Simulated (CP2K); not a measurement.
A self-consistent single point of the (110) slab of Na (cut from a parent of space group no. 229; 2 atoms in the cell) with CP2K.

Method of the run: PBE, GPW, DZVP-MOLOPT-SR-GTH basis, GTH-PBE potentials (GTH_POTENTIALS) (CP2K).

The change in words: vacuum of 6 angstrom (first run: 14 Å). Reference geometry:
```
Na
1.0
    3.70771     0.00000     0.00000
   -4.94362     3.49567     0.00000
    0.00000     0.00000    17.02728
Na
2
Cartesian
  1.23591   1.74783   7.00000
  0.00000   0.00000  10.02728
```

Reference input (self-consistent single point, DFT PBE, GPW, DZVP-MOLOPT-SR-GTH basis, GTH-PBE potentials (GTH_POTENTIALS)): CUTOFF = 950 Ry; REL_CUTOFF = 40 Ry; SMEAR/METHOD = FERMI_DIRAC; ELECTRONIC_TEMPERATURE = 1160.45 K; KPOINTS/SCHEME = MONKHORST-PACK 7 7 1; XC_FUNCTIONAL = PBE; Na/BASIS_SET = DZVP-MOLOPT-SR-GTH; Na/POTENTIAL = GTH-PBE-q9; METHOD = GPW; EPS_DEFAULT = 1e-11; NGRIDS = 5; SCF_GUESS = ATOMIC. This run's input differs from it in these lines:

```diff
@@ -64,3 +64,3 @@
       B -4.94361900 3.49566700 0.00000000
-      C 0.00000000 0.00000000 17.02728100
+      C 0.00000000 0.00000000 9.02728000
       PERIODIC XYZ
@@ -69,4 +69,4 @@
       SCALED
-      Na       1.00000000     0.50000000     0.41110500
-      Na       0.00000000     0.00000000     0.58889500
+      Na       0.00000000     0.50000000     0.33232600
+      Na       0.00000000     0.00000000     0.66767400
     &END COORD
```

The program printed (abridged):

```
 SCF WAVEFUNCTION OPTIMIZATION

  Step     Update method      Time    Convergence         Total energy    Change
     1 NoMix/Diag. 0.20E+00      -     2.01514605       -95.6340298582 -9.56E+01
     2 Broy./Diag. 0.20E+00      -     0.00816789       -95.2342993876  4.00E-01
     3 Broy./Diag. 0.20E+00      -     0.02796926       -95.5630546663 -3.29E-01
     4 Broy./Diag. 0.20E+00      -     0.00051541       -95.6390087485 -7.60E-02
     5 Broy./Diag. 0.20E+00      -     0.00110820       -95.6272864481  1.17E-02
     6 Broy./Diag. 0.20E+00      -     0.00013741       -95.6233643818  3.92E-03
   [... 4 lines left out ...]
    11 Broy./Diag. 0.20E+00      -     0.00000413       -95.6247160275 -5.28E-05
    12 Broy./Diag. 0.20E+00      -     0.00000012       -95.6247357877 -1.98E-05
    13 Broy./Diag. 0.20E+00      -     0.00000030       -95.6247342010  1.59E-06
    14 Broy./Diag. 0.20E+00      -     3.3001E-09       -95.6247325098  1.69E-06
  *** SCF run converged in    14 steps ***

  Overlap energy of the core charge distribution:               0.00000000000000
  Self energy of the core charge distribution:               -253.88531259649037
  Core Hamiltonian energy:                                     68.33894439344505
  Hartree energy:                                             104.21404003699620
  Exchange-correlation energy:                                -14.29088966642774
  Electronic entropic energy:                                  -0.00151467726002
  Fermi energy:                                                 0.00523490115180

  Total energy:                                               -95.62473250980841
  Total energy (extrapolated to T->0):                        -95.62397517117840

   [... lines left out ...]

 STRESS| Analytical stress tensor [bar]
 STRESS|                        x                   y                   z
 STRESS|      x       -1.61198389173E+03  -2.05017394937E+03  -4.93607091775E-07
 STRESS|      y       -2.05017394937E+03  -3.81103946928E+03  -1.25244374481E-07
 STRESS|      z       -4.93607091775E-07  -1.25244374481E-07   1.05651660644E+03
 STRESS| 1/3 Trace                                            -1.45550225153E+03
```

The run converged in 14 iterations. Against the reference run the free energy goes up by 29.6 meV/atom and the largest force goes from 0.269 to 0.379 eV/Å. Both runs have a single k-point along z, which is too few once periodic images 6 Å apart couple, so these changes mix the images' interaction with a k-sampling error and don't show that the slabs repel each other.

The starting cell has typed, rounded lattice constants, without a prior relaxation at this level. The slab is cut from that crystal, and its faces are unrelaxed. Its lattice was rescaled by up to half a per cent. Values carry the incompleteness of an atom-centred basis.

Cost on one core of a shared machine: roughly 30 s.
